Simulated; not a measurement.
Input and output of a self-consistent single point for NbP2 (P1, 6 atoms in the cell) (unnamed code).

Level of theory: PBEsol, PAW files made with PBE (plane waves; the unnamed code).

```
CELL_PARAMETERS angstrom
      4.44400    -1.65186     0.00000
      4.44400     1.65186     0.00000
     -3.68225     0.00000     6.62290
ATOMIC_POSITIONS crystal
  Nb 0.84296 0.83170 0.79699
  Nb 0.16677 0.15932 0.19706
  P  0.60276 0.59334 0.90228
  P  0.40382 0.40593 0.10188
  P  0.12277 0.14174 0.52829
  P  0.86092 0.86797 0.47349
```

Reference input (self-consistent single point, DFT, LDA (PW92), plane waves, PAW files made with PBE): kpoints.mp_grid.grid = 6 6 3; hamiltonian.xc = lda; hamiltonian.pseudopotentials = {kind: paw} (an earlier, softer set of the program's PAW files); scf.occupations.method = fermi_dirac; scf.occupations.width = 0.0073 Ry. This run's input differs from it in these lines:

Unnamed-code input:
```diff
@@ -15,3 +15,3 @@
 hamiltonian:
-  xc: lda
+  xc: pbesol
   pseudopotentials: { paw: { folder: ./paw }, kind: paw }
```

Output (repeated stretches shortened):

```
SCF iter   1: F=—  HF=-11956.977579 eV  |F-HF|=—  |Δ(HF+E_count)|=         —  Δρ=5.66e-2  dr2=4.37e0  ethr=3.10e-3  ⟨swp⟩=6.6  Hψ=8265  notcnv=0
all-band conjugate gradients solve this SCF's bands
preconditioner: auto → Resta (q_TF=auto, 2.408 Å⁻¹)
SCF iter   2: F=—  HF=-11956.101850 eV  |F-HF|=—  |Δ(HF+E_count)|=   8.76e-1  Δρ=3.09e-2  dr2=1.11e0  ethr=3.10e-3  ⟨swp⟩=3.0  Hψ=3327  notcnv=0
   [... lines left out ...]
SCF iter   5: F=—  HF=-11955.807382 eV  |F-HF|=—  |Δ(HF+E_count)|=   5.86e-5  Δρ=3.39e-4  dr2=1.93e-4  ethr=3.11e-6  ⟨swp⟩=2.6  Hψ=2682  notcnv=0
SCF iter   6: F=—  HF=-11955.807359 eV  |F-HF|=—  |Δ(HF+E_count)|=   2.27e-5  Δρ=5.90e-5  dr2=5.61e-6  ethr=4.19e-7  ⟨swp⟩=2.0  Hψ=2127  notcnv=0
SCF iter   7: F=—  HF=-11955.807359 eV  |F-HF|=—  |Δ(HF+E_count)|=   4.58e-7  Δρ=1.22e-5  dr2=2.84e-7  ethr=1.22e-8  ⟨swp⟩=2.0  Hψ=2335  notcnv=0
SCF iter   8: F=-11955.807359 eV  HF=-11955.807359 eV  |F-HF|=4.95e-9  |Δ(HF+E_count)|=   1.75e-8  Δρ=3.51e-6  dr2=1.81e-8  ethr=2.17e-10  ⟨swp⟩=6.4  Hψ=7223  notcnv=0
SCF 1 converged in 8 iterations: F = -11955.807359 eV  dr2 = 1.81e-8
Free energy (F): -11955.807359 eV
Internal energy: -11955.786559 eV  (E = F + TS)
E sigma→0 (E₀):  -11955.796959 eV
Entropy (-TS):   -0.020800 eV (-3.467 meV/atom)
Fermi energy:    12.681836 eV
--- Forces (eV/Å), atoms counted from 1 ---
  atom   1  Nb     0.33120061     0.31762620     0.45718514
  atom   2  Nb    -0.87362366     0.15849661     0.47218883
  atom   3  P     -0.04748445     0.00442154    -0.28014577
  atom   4  P      0.36795207    -0.11662607    -0.21905132
  atom   5  P      0.28923572    -0.25914262    -0.35812018
  atom   6  P     -0.06728072    -0.10477540    -0.07205053
--- Stress (GPa, compression-positive) ---
       -4.315203       0.275215       0.340122
        0.275215      -6.236998       0.071798
        0.340122       0.071798      -5.779088
  P = ⅓ Tr σ = -5.4438 GPa (-54.438 kbar)
  The stress holds the Pulay correction. Without it, at fixed plane waves, as pw.x and ABINIT print it: P = -5.4555 GPa
```

The run converged in 8 iterations. Against the reference run the pressure goes from -7.85 to -5.44 GPa and the largest force goes from 0.994 to 1.006 eV/Å.

The starting cell comes from a database of computed structures (which also holds hypothetical and non-ambient phases and stackings), without a prior relaxation at this level. Its atoms were displaced at random from the sites of space group no. 12. Spin polarisation is off. With a pressure of about -5 GPa the cell is away from its equilibrium volume at this level. Forces in this geometry exceed 1 eV/Å. The unnamed code's pressure includes its estimate of the finite-basis (Pulay) stress.
